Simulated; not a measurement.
Ag on the (100) surface of silicon (2x1 dimers with OH on every atom; a constructed slab, bottom: dihydride, held), one in a cell of 60 Å², energies for each. Energies are against an atom of fcc Ag, without zero-point or thermal terms; each row is named by its start (#2, #3: further inequivalent places of a kind). No converged result for: bridge H-H (span 3.9 Å); 1 more start.

All values below come from PBE (plane waves to 420 eV, PAW).

Slab: 49 atoms, 12.6 Å thick at the start with caps and adatoms under the adsorbate (thin: gaps and levels are the slab's own); k 3x3x1, smearing 0.01 eV, dipole-corrected; 24 atoms held, the rest relaxed; each run with such symmetry as its start has; spin-polarised, no spin-orbit, no U, no dispersion correction.

A negative adsorption energy means that the adsorbate is more stable on the surface than in its reference. Starts that drift may end in the same place. Heights count from the host atoms within 0.3 Å of the top one. Moments of ungapped slabs depend on the mesh.

```tsv
starting site	E_ads (eV)	height (Å)	nearest host atom (Å)	bonded to	change of the vacuum step (eV)	lateral drift (Å)	moment (μB)
top H	2.34	1.42	H 2.40	O	0.28	1.6	1.0
top H #2	2.34	1.41	H 2.40	O	0.28	2.0	1.0
top O	2.34	1.41	H 2.40	O	0.28	1.1	1.0
hollow H-H-O-O over Si at depth 4.9 Å (the adsorbate ended below the top plane of the host)	1.94	-0.60	H 2.69	4 Si	-0.02	0.1	0.3
hollow H-H-O-O over Si at depth 3.5 Å (the adsorbate ended below the top plane of the host)	1.94	-0.59	H 2.69	4 Si	-0.01	1.9	0.3
```
